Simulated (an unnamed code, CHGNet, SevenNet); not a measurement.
**TiRh (P4/mmm, No. 123): properties by level of theory**

| level (code) | equilibrium lattice constant a (Å) | lattice parameter c (Å) |
|---|---|---|
| CHGNet 0.3.0 | 2.989 | 3.375 |
| CHGNet-r²SCAN | 2.977 | (withheld) |
| SevenNet-l3i5 | 2.958 | (withheld) |
| PBE (unnamed code) | 2.961 | (withheld) |
| r²SCAN (unnamed code) | 2.945 | 3.396 |

Task: What belongs in the gaps?

Result: 
- CHGNet-r²SCAN, lattice parameter c (Å): 3.330
- SevenNet-l3i5, lattice parameter c (Å): 3.441
- PBE (unnamed code), lattice parameter c (Å): 3.419

The unnamed code's density-functional and Hartree–Fock values are scalar-relativistic unless marked +SOC, with PAW data made under PBE.

The crystal itself was run without spin with r²SCAN; a magnetic state was not tried in these runs.

Static lattice: no zero-point or thermal effects.
